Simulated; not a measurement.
```yaml
crystal:
  lattice:
    - [5.42176, 0.00000, 0.00000]
    - [0.00000, 5.01815, 0.00000]
    - [0.00000, 0.00000, 9.71603]
  atoms:
    - { symbol: Al, position: [0.99885, 0.99565, 0.00006] }
    - { symbol: N, position: [0.99661, 0.37263, 0.00290] }
    - { symbol: Al, position: [0.66782, 0.49565, 0.00006] }
    - { symbol: N, position: [0.67005, 0.87263, 0.00290] }
    - { symbol: Al, position: [0.49885, 0.99565, 0.16082] }
    - { symbol: N, position: [0.49661, 0.37263, 0.15798] }
    - { symbol: Al, position: [0.16782, 0.49565, 0.16082] }
    - { symbol: N, position: [0.17005, 0.87263, 0.15798] }
    - { symbol: Ga, position: [0.00213, 0.99641, 0.32558] }
    - { symbol: N, position: [0.00810, 0.38421, 0.32386] }
    - { symbol: Ga, position: [0.66454, 0.49641, 0.32558] }
    - { symbol: N, position: [0.65857, 0.88421, 0.32386] }
    - { symbol: Ga, position: [0.50197, 0.99681, 0.49527] }
    - { symbol: N, position: [0.50619, 0.38229, 0.49576] }
    - { symbol: Ga, position: [0.16470, 0.49681, 0.49527] }
    - { symbol: N, position: [0.16048, 0.88229, 0.49576] }
    - { symbol: Ga, position: [0.00197, 0.99681, 0.66561] }
    - { symbol: N, position: [0.00619, 0.38229, 0.66512] }
    - { symbol: Ga, position: [0.66470, 0.49681, 0.66561] }
    - { symbol: N, position: [0.66048, 0.88229, 0.66512] }
    - { symbol: Ga, position: [0.50213, 0.99641, 0.83530] }
    - { symbol: N, position: [0.50810, 0.38421, 0.83703] }
    - { symbol: Ga, position: [0.16454, 0.49641, 0.83530] }
    - { symbol: N, position: [0.15857, 0.88421, 0.83703] }
```

Level of theory: PBE (plane waves to 420 eV, PAW). No spin–orbit coupling; PBE gaps are too small against experiment. Its k-point mesh 5×5×3, Fermi–Dirac width 0.01 eV.

**Question.** This cell holds two materials in layers. Name them, and give its gap.

**Answer.** A (11-20) superlattice of 2 layers of AlN and 4 of GaN (both in the wurtzite type), in-plane lattice that of AlN; the cell holds Al4N12Ga8.
| Property | Value |
|---|---|
| strain of bulk GaN held on this lattice, in plane and along the normal | -2.73 and -4.30 %, then +2.47 % |
| PBE gap of the superlattice over the mesh and listed points off it | 2.54 eV |
